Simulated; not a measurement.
Base system: SrTiO3 in the cubic perovskite structure (space group Pm-3m, No. 221; a = 3.9364 Å). Axes: x, y, z lie along the cube axes.

Level of theory: PBE, PAW, cutoff 420 eV, no spin-orbit coupling.

Strains are applied to the cell and any free atomic positions relax; under biaxial strain the out-of-plane vector relaxes too.

One change was made to it. Results:

```csv
quantity,base,after
band gap,1.84 eV,1.81 eV
energy relative to the base (free energy F),0 meV/atom,+0.9 meV/atom
smallest direct gap,2.20 eV,2.17 eV
"pressure (mean of the normal stresses, compression positive)",0.1 kbar,-13.6 kbar
shortest interatomic distance,1.968 Å,1.961 Å
```

**Question.** Which of these changes matches the shifts?
A) biaxial strain +1.20 %, plane normal [001], relaxed out of plane
B) biaxial strain +2.40 %, plane normal [001], relaxed out of plane
C) biaxial strain +1.80 %, plane normal [001], relaxed out of plane
D) biaxial strain +0.60 %, plane normal [001], relaxed out of plane
E) biaxial strain +3.00 %, plane normal [001], relaxed out of plane

**Answer.** D, biaxial strain +0.60 %, plane normal [001], relaxed out of plane. For comparison, the energy relative to the base in the other runs: biaxial strain +1.80 %, plane normal [001], relaxed out of plane gives +8.1 meV/atom; biaxial strain +3.00 %, plane normal [001], relaxed out of plane gives +22 meV/atom; biaxial strain +1.20 %, plane normal [001], relaxed out of plane gives +3.7 meV/atom; biaxial strain +2.40 %, plane normal [001], relaxed out of plane gives +14 meV/atom.

Whether these cells are dynamically stable was not tested. The final runs are not spin-polarised. Many cubic perovskites are stable only at high temperature; tilts and polar distortions were not tested.
